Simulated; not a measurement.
A junction of AlAs and GaAs (zinc blende or diamond type) with the (001) plane, the lattice of Ge, an extra in-plane strain of -2 %, plain interfaces has a valence offset of +0.52 eV and a conduction offset of -0.39 eV (GaAs less AlAs; cell of 6/6 layers).

Plane-wave PAW runs of the program at 420 eV without spin–orbit coupling: superlattices relaxed at PBE give the line-up of the potential, and HSE06 the edges of the strained bulks, on coarser meshes and at the points of PBE's edges. Conduction edges are the lowest valleys, and lattices are PBE's, which mostly lie over measured ones. Materials are held in the type named, stable or not, and perovskites are cubic and untilted by symmetry.

The pair is picked from cases where an offset moves by 0.05 eV or more; larger jumps than 0.2 eV per 1 % of strain, or 0.6 eV, are left out as doubtful line-ups.

**Question.** How do they change on going to an extra in-plane strain of 0 %, all else kept?

**Answer.** The valence offset stays within 0.05 eV, at +0.48 eV, and the conduction offset moves by -0.25 eV to -0.64 eV.
